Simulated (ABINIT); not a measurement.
# Several settings converged on LiI (I4mm, 2 atoms in the cell)

```yaml
crystal:
  lattice:
    - [0.00000, 3.02505, 3.02505]
    - [3.02505, 0.00000, 3.02505]
    - [3.02505, 3.02505, 0.00000]
  atoms:
    - { symbol: Li, position: [0.00826, 0.00826, 0.99174] }
    - { symbol: I, position: [0.50000, 0.50000, 0.50000] }
```

Base method: PBE, norm-conserving pseudopotentials (PseudoDojo nc-sr-05 PBE standard) (plane waves; ABINIT).

Base settings: pseudos = [Li.upf, I.upf]; ecut = 1007 eV; occopt = 3; tsmear = 0.05 eV; ngkpt = 4 4 4; nshiftk = 1; shiftk = 0 0 0; potentials = PseudoDojo nc-sr-05 PBE standard; nband = 10; kptopt = 1.

The count of work is k-points × plane waves × bands × iterations; it is no time. Core times come from one kind of shared machine, to one figure; runs under 30 s give none.

**Shifted k-point meshes**

In this ladder: shiftk = 0.5 0.5 0.5.

Shifted meshes do not hold Γ, so a gap read on them misses any band edge there.

Only quantities that move along the ladder and can be compared are tabulated.

| ngkpt | free energy less the last step's (meV/atom) | gap on the mesh (eV) | count of work / last | core time / last (rough) |
|---|---|---|---|---|
| 2 2 2 | 3.76 | 5.134 | 0.0041 | – |
| 3 3 3 | 0.31 | 4.663 | 0.014 | – |
| 4 4 4 | 0.01 | 4.682 | 0.027 | 0.04 |
| 6 6 6 | 0.00 | 4.460 | 0.086 | 0.1 |
| 8 8 8 | 0.00 | 4.342 | 0.20 | 0.2 |
| 10 10 10 | 0.00 | 4.286 | 0.37 | 0.5 |
| 12 12 12 | 0.00 | 4.253 | 0.64 | 0.5 |
| 14 14 14 | 0.00 | 4.233 | 1.0 | 1 |

Coarsest ngkpt that holds the free energy within 1 meV/atom of the last step, with all finer ones: 3 3 3, at 0.014 of the last step's count of work; the step before is off by 3.8 meV/atom.

Apart from a small rise from 3 3 3 to 4 4 4, the gap on the mesh falls at every step, and it is still falling at the last one: it settles far more slowly than the free energy, as finer shifted meshes come closer to Γ.

**The width of Fermi-Dirac smearing**

The mesh stays at the base's, so the ladder's end is converged at best in this setting alone.

Only quantities that move along the ladder and can be compared are tabulated.

| tsmear | free energy less the last step's (meV/atom) | pressure (GPa) |
|---|---|---|
| 1 eV | -180.21 | 0.87 |
| 0.5 eV | -5.23 | -0.09 |
| 0.2 eV | 0.00 | -0.13 |
| 0.1 eV | 0.00 | -0.13 |
| 0.02 eV | 0.00 | -0.13 |

Widest tsmear that holds the free energy within 2 meV/atom of the last step, with all finer ones: 0.2 eV; the step before is off by 5.2 meV/atom.

Widest tsmear that holds the pressure within 0.1 GPa of the last step, with all finer ones: 0.5 eV; the step before is off by 1.0 GPa.

On the base run: the starting cell has typed, rounded lattice constants, without a prior relaxation at this level. Its lattice was rescaled by up to half a per cent. One atom was moved a little off its site on purpose. Spin-orbit coupling is off.
